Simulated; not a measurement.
Worked example: self-consistent single point of YSb (Fm-3m, 2 atoms in the cell) in the unnamed code.

Method of the run: PBEsol, PAW files made with PBE (plane waves; the unnamed code).

```
CELL_PARAMETERS angstrom
      0.00000     3.10579     3.10579
      3.10579     0.00000     3.10579
      3.10579     3.10579     0.00000
ATOMIC_POSITIONS crystal
  Y  0.50000 0.50000 0.50000
  Sb 0.00000 0.00000 0.00000
```

Reference input (self-consistent single point, DFT, LDA (PW92), plane waves, PAW files made with PBE): basis.ecutwfc = 420 eV; kpoints.mp_grid.grid = 12 12 12; hamiltonian.xc = lda; hamiltonian.pseudopotentials = {kind: paw} (an earlier, softer set of the program's PAW files); scf.occupations.method = fermi_dirac; scf.occupations.width = 0.1 eV. This run's input differs from it in these lines:

Unnamed-code input:
```diff
@@ -14,3 +14,3 @@
 hamiltonian:
-  xc: lda
+  xc: pbesol
   pseudopotentials: { paw: { folder: ./paw }, kind: paw }
```

Output (repeated stretches shortened):

```
SCF iter   1: F=—  HF=-10205.796909 eV  |F-HF|=—  |Δ(HF+E_count)|=         —  Δρ=2.76e-2  dr2=5.43e-1  ethr=3.10e-3  ⟨swp⟩=5.8  Hψ=6234  notcnv=0
all-band conjugate gradients solve this SCF's bands
preconditioner: auto → Kerker (q_TF=auto, 2.374 Å⁻¹)
SCF iter   2: F=—  HF=-10205.660272 eV  |F-HF|=—  |Δ(HF+E_count)|=   1.37e-1  Δρ=1.46e-2  dr2=1.16e-1  ethr=2.09e-3  ⟨swp⟩=3.2  Hψ=2893  notcnv=0
SCF iter   3: F=—  HF=-10205.656903 eV  |F-HF|=—  |Δ(HF+E_count)|=   3.37e-3  Δρ=4.49e-3  dr2=9.49e-3  ethr=4.48e-4  ⟨swp⟩=3.0  Hψ=2433  notcnv=0
SCF iter   4: F=—  HF=-10205.658928 eV  |F-HF|=—  |Δ(HF+E_count)|=   2.02e-3  Δρ=8.63e-4  dr2=8.02e-4  ethr=3.65e-5  ⟨swp⟩=2.2  Hψ=1756  notcnv=0
SCF iter   5: F=—  HF=-10205.658906 eV  |F-HF|=—  |Δ(HF+E_count)|=   2.24e-5  Δρ=1.88e-4  dr2=3.38e-5  ethr=3.08e-6  ⟨swp⟩=2.0  Hψ=1508  notcnv=0
SCF iter   6: F=—  HF=-10205.658907 eV  |F-HF|=—  |Δ(HF+E_count)|=   9.29e-7  Δρ=5.54e-5  dr2=3.07e-6  ethr=1.30e-7  ⟨swp⟩=2.0  Hψ=1438  notcnv=0
SCF iter   7: F=-10205.658907 eV  HF=-10205.658907 eV  |F-HF|=1.70e-8  |Δ(HF+E_count)|=   2.09e-9  Δρ=1.06e-5  dr2=5.35e-8  ethr=3.85e-10  ⟨swp⟩=5.0  Hψ=6253  notcnv=0
SCF 1 converged in 7 iterations: F = -10205.658907 eV  dr2 = 5.35e-8
Free energy (F): -10205.658907 eV
Internal energy: -10205.648937 eV  (E = F + TS)
E sigma→0 (E₀):  -10205.653922 eV
Entropy (-TS):   -0.009970 eV (-4.985 meV/atom)
Fermi energy:    9.901758 eV
--- Forces (eV/Å), atoms counted from 1 ---
  atom   1  Y      0.00000000    -0.00000000     0.00000000
  atom   2  Sb    -0.00000000     0.00000000     0.00000000
--- Stress (GPa, compression-positive) ---
       -2.753982       0.000000       0.000000
        0.000000      -2.753982       0.000000
        0.000000       0.000000      -2.753982
  P = ⅓ Tr σ = -2.7540 GPa (-27.540 kbar)
  The stress holds the Pulay correction. Without it, at fixed plane waves, as pw.x and ABINIT print it: P = -2.7616 GPa
```

The run converged in 7 iterations. Against the reference run the pressure goes from -4.46 to -2.75 GPa.

The starting cell comes from a database of computed structures (which also holds hypothetical and non-ambient phases and stackings), without a prior relaxation at this level. The unnamed code's pressure includes its estimate of the finite-basis (Pulay) stress.
